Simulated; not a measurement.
Input:

```
AlSb
1.0
    0.00000     3.08867     3.08867
    3.08867     0.00000     3.08867
    3.08867     3.08867     0.00000
Sb Al
1 1
Cartesian
  4.63301   4.63301   4.63301
  0.00000   0.00000   0.00000
```

No spin polarisation.

All numbers come from r2SCAN, no spin-orbit coupling. Settings: 13×13×13 k-points, 0.05 eV Fermi–Dirac smearing.

Problem. Predict the smallest direct gap, hole mass and space group.

Solution. 
* **Smallest direct gap**: 2.03 eV
* **Hole mass (degenerate bands, along [100])**: 0.11, 0.35, 0.35 mₑ (at Γ)
* **Space group**: F-43m (No. 216)

With Sb present, leaving out spin-orbit coupling can change the band edges. Masses are band curvatures over ±0.01 Å⁻¹ around the edge. Whether these cells are dynamically stable was not tested. The cell was made from AlAs by this change: As → Sb.
